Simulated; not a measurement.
# AlN, response to strain

Start from AlN in the zinc blende structure (space group F-43m, No. 216; a = 4.378 Å). Axes: x, y, z lie along the cube axes.

Strains are applied to the cell and any free atomic positions relax; under biaxial strain the out-of-plane vector relaxes too.

Level of theory: PBEsol, no SOC.

Candidates:
(a) biaxial strain −2.50 %, plane normal [001], relaxed out of plane
(b) biaxial strain −2.00 %, plane normal [001], relaxed out of plane
(c) biaxial strain +2.50 %, plane normal [001], relaxed out of plane
(d) biaxial strain +1.00 %, plane normal [001], relaxed out of plane

**Question.** Order them by out-of-plane strain, lowest first.

**Answer.** (c) biaxial strain +2.50 %, plane normal [001], relaxed out of plane (-2.95 %), (d) biaxial strain +1.00 %, plane normal [001], relaxed out of plane (-1.13 %), (b) biaxial strain −2.00 %, plane normal [001], relaxed out of plane (+2.09 %), (a) biaxial strain −2.50 %, plane normal [001], relaxed out of plane (+2.58 %)

No phonon test of stability was made. This is not the structure that AlN has at room temperature and ambient pressure.
